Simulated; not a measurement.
Consider a 16-atom cell of (Nb,W) started in the body-centred cubic structure, site fractions Nb 0.500, W 0.500, short-range order -0.50 among the nearest mixed sites of the first mixed sublattice (0 is random, a negative value favours unlike neighbours), space group P2_1/m at the end, an ordered arrangement that its symmetry holds. Its start:

```
CELL_PARAMETERS angstrom
      1.62328    -4.87027    -4.87004
      4.87052     1.62317     4.87052
     -4.87004    -4.87027     1.62328
ATOMIC_POSITIONS crystal
  Nb 0.87662 0.25409 0.87662
  W  0.93727 0.12650 0.43727
  W  0.43727 0.12650 0.93727
  Nb 0.50314 0.00279 0.50314
  W  0.74731 0.49822 0.74731
  W  0.81519 0.37678 0.31519
  W  0.31519 0.37678 0.81519
  Nb 0.37662 0.25409 0.37662
  W  0.62523 0.74850 0.62523
  Nb 0.68588 0.62091 0.18588
  Nb 0.00314 0.00279 0.00314
  Nb 0.18588 0.62091 0.68588
  W  0.24731 0.49822 0.24731
  Nb 0.55936 0.87221 0.05936
  Nb 0.05936 0.87221 0.55936
  W  0.12523 0.74850 0.12523
```

The mixing enthalpy is taken against the end members in the body-centred cubic type, relaxed in the same cell and mesh.

All values below come from PBE (plane waves to 420 eV, PAW). Spin–orbit coupling is left out; the runs are not spin-polarised; with elements this heavy it can move edges by tenths of an eV. Its k-point mesh 5×6×5, Fermi–Dirac width 0.05 eV.

| end member | weight | volume per atom (Å³) |
|---|---|---|
| Nb | 0.500 | 18.13 |
| W | 0.500 | 16.13 |

The bond averages take in both first and second neighbours of the body-centred cubic lattice, so they differ between pairs mostly by how many of each kind a pair has.

Question: Predict the alloy's volume, bond lengths and mixing enthalpy.

Answer: 
- volume per atom: 17.01 Å³
- Nb–W bonds (within 1.22 times the sum of covalent radii): 2.915 Å on average, from 2.774 to 3.268 (64)
- Nb–Nb bonds (within 1.22 times the sum of covalent radii): 3.099 Å on average, from 2.833 to 3.232 (24)
- W–W bonds (within 1.22 times the sum of covalent radii): 3.091 Å on average, from 2.752 to 3.301 (24)
- mixing enthalpy per site of the mixed sublattice: -52 meV
- departure of the mean lattice parameter from Vegard's line: -0.2 %
